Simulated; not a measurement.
Starting structure for H2O on the 1x1 (111) surface of fcc Al, one in a 2x2 cell, started at the site 'hollow Al-Al-Al over Al at depth 4.6 Å'.

```yaml
crystal:
  lattice:
    - [5.71619, 0.00000, 0.00000]
    - [-2.85810, 4.95037, 0.00000]
    - [0.00000, 0.00000, 26.50000]
  atoms:
    - { symbol: Al, position: [0.16667, 0.33333, 0.36842] }
    - { symbol: Al, position: [0.16667, 0.83333, 0.36842] }
    - { symbol: Al, position: [0.66667, 0.33333, 0.36842] }
    - { symbol: Al, position: [0.66667, 0.83333, 0.36842] }
    - { symbol: Al, position: [0.33333, 0.16667, 0.45674] }
    - { symbol: Al, position: [0.33333, 0.66667, 0.45674] }
    - { symbol: Al, position: [0.83333, 0.16667, 0.45674] }
    - { symbol: Al, position: [0.83333, 0.66667, 0.45674] }
    - { symbol: Al, position: [0.00000, 0.00000, 0.54326] }
    - { symbol: Al, position: [0.00000, 0.50000, 0.54326] }
    - { symbol: Al, position: [0.50000, 0.00000, 0.54326] }
    - { symbol: Al, position: [0.50000, 0.50000, 0.54326] }
    - { symbol: Al, position: [0.16667, 0.33333, 0.63158] }
    - { symbol: Al, position: [0.16667, 0.83333, 0.63158] }
    - { symbol: Al, position: [0.66667, 0.33333, 0.63158] }
    - { symbol: Al, position: [0.66667, 0.83333, 0.63158] }
    - { symbol: O, position: [0.33333, 0.16667, 0.69347] }
    - { symbol: H, position: [0.51607, 0.32221, 0.69913] }
    - { symbol: H, position: [0.36053, 0.01112, 0.69913] }
```

Method: PBE (plane waves to 420 eV, PAW).

Slab: 19 atoms, 7.0 Å thick at the start under the adsorbate (thin: gaps and levels are the slab's own); k 6x6x1, smearing 0.1 eV, dipole-corrected; 8 atoms held, the rest relaxed; no symmetry held; no spin, no spin-orbit, no U, no dispersion correction. Held atoms (counted from 1): 1, 2, 3, 4, 5, 6, 7, 8.

### Question
Which atoms move most when this structure relaxes, how far, and what energy is gained?

### Answer
the energy falls by 1.89 eV. At the end it is bonded to Al. In PBE it is, or lies within 0.03 eV of, the lowest of the starts that converged. Moves over a fifth of the largest (Å, atoms counted from 1):

| atom | Δx | Δy | Δz |
|---|---|---|---|
| H19 | -1.36 | 0.77 | 0.69 |
| O17 | -1.28 | 0.82 | 0.71 |
| H18 | -1.23 | 0.78 | 0.68 |

Path of the relaxation:

```tsv
step	E − E_final (eV)	largest force component (eV/Å)
1	1.889	1.872
3	0.806	1.113
6	0.317	0.624
8	0.167	0.094
11	0.080	0.115
13	0.031	0.255
16	0.000	0.031
18	0.000	0.007
```
